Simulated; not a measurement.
The starting structures come from a database of crystals and need not be the phases stable at ambient conditions.

 Where the default PAW files enter, the runs use the earlier of the program's two default sets.

```xyz
2
Lattice="3.4438 0.0000 0.0000 -1.7219 2.9824 0.0000 1.7219 -0.9941 2.8119" Properties=species:S:1:pos:R:3 pbc="T T T"
Be     0.0000     0.0000     0.0000
S      3.4438     0.0000     2.1089
```

Space group of this cell: F-43m, zinc blende. The cell is taken as given.

All values below come from r2SCAN (plane waves, PAW).

The current runs along the normal of the first two printed vectors; no spin-orbit coupling. Scaled by the factor s: both lengths across the current (ions clamped). The meshes follow the cell: 12×12×12 and 12×12 across at s = 0.98, 10×10×10 and 12×12 across at s = 1.00, 10×10×10 and 12×12 across at s = 1.02.

| s | mean pressure (GPa) | slowest mid-gap decay constant κ (1/Å) |
|---|---|---|
| 0.98 | 4.2 | 0.248 |
| 1.00 | -0.1 | 0.257 |
| 1.02 | -3.6 | ? |

### Question
Take the slope of the slowest mid-gap decay constant κ against ln s from the two given rows, extrapolate to s = 1.02, and say what the run there gives.

### Answer
Slope = (0.248 − 0.257) / ln 0.98 = 0.445 1/Å. The line gives 0.257 + (0.445) × ln 1.02 = 0.266 1/Å. The run gives 0.268 1/Å, close to the line: the small difference is comparable to what the rounding of the given values can cause.
